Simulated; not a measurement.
Base system: BaTiO3 in the cubic perovskite structure (space group Pm-3m, No. 221; a = 3.970 Å).

All numbers come from PBEsol (PAW, without spin-orbit coupling).

Before the change:

- Smallest direct gap: 1.89 eV

Modification: every lattice vector is shortened by 1.20 %; the atoms relax in the strained cell.

**Question.** Estimate the effect on the smallest direct gap.

**Answer.** The smallest direct gap grows by 0.03 eV to 1.92 eV.

**Question.** What is the mean deformation potential ΔEg/Δln V of the fundamental gap, which is indirect (R to Γ), over this strain?

**Answer.** The mean deformation potential ΔEg/Δln V of the indirect gap is -2.0 eV: this gap grows from 1.82 eV to 1.89 eV, more than the smallest direct gap does.

**Question.** How does this affect the energy relative to the base?

**Answer.** The energy goes up by 9.4 meV/atom.

Whether these cells are dynamically stable was not tested. The final runs are not spin-polarised. Many cubic perovskites are stable only at high temperature; tilts and polar distortions were not tested. This is not the structure that BaTiO3 has at room temperature and ambient pressure.
